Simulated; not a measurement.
A 16-atom cell of Zn(S,Se) started in the zinc blende structure, site fractions S 0.125, Se 0.875, short-range order -0.14 in the first shell of the mixed sites (0 is random, a negative value favours unlike neighbours), space group F-43m at the end, an ordered arrangement that its symmetry holds. The mixed sublattice has 8 sites.

The mixing enthalpy is taken against the end members in the zinc blende type, relaxed in the same cell and mesh.

The numbers are results of PBE (plane waves to 420 eV, PAW), not measurements. No spin–orbit coupling; PBE gaps are too small against experiment. Its k-point mesh 4×4×4, Fermi–Dirac width 0.01 eV.

| cell | energy at zero smearing (eV) |
|---|---|
| ZnS | -33781.873 |
| ZnSe | -70316.291 |
| Zn8SSe7 | -65749.411 |

Problem. Work out the mixing enthalpy per mixed site and the interaction parameter Ω of a regular solution.

Solution. With x = 7/8 of the second end member, ΔH = [-65749.411 − 1/8 × (-33781.873) − 7/8 × (-70316.291)] / 8 = 10 meV against the separate end members. Ω = ΔH / x(1 − x) = 88 meV.
